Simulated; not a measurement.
TiAl₃ (I4/mmm, No. 139), treated with r²SCAN (plane waves, PAW).

Settings: plane-wave cutoff 600 eV, 24×24×24 k mesh, Fermi–Dirac smearing of 0.036 eV width, no spin polarisation, scalar-relativistic PAW data made under PBE.

Computed at the level's own relaxed cell.

Hill averages of the elastic tensor: K = 115.3 GPa, G = 98.1 GPa. Volume 15.650 Å³/atom, mean atomic mass 32.203 u.

### Question
Work out the density, the sound velocities of a polycrystal and the elastic Debye temperature, and Pugh's ratio at this level.

### Answer
ρ = 1.66054 × 32.203/15.650 = 3.417 g/cm³. v_l = √[(K + 4G/3)/ρ] = 8.487 km/s and v_t = √(G/ρ) = 5.358 km/s. The mean follows from 3/v_m³ = 1/v_l³ + 2/v_t³: v_m = 5.896 km/s. Θ_D = (ħ/k_B) v_m (6π²/V)^(1/3) = 76.38 K Å s/km × 5.896 × 1.5583 Å⁻¹ = 702 K, counting all atoms of the cell. K/G = 1.18, to be set beside Pugh's rough bound of 1.75 between brittle and ductile metals.

The program is a first-principles code.
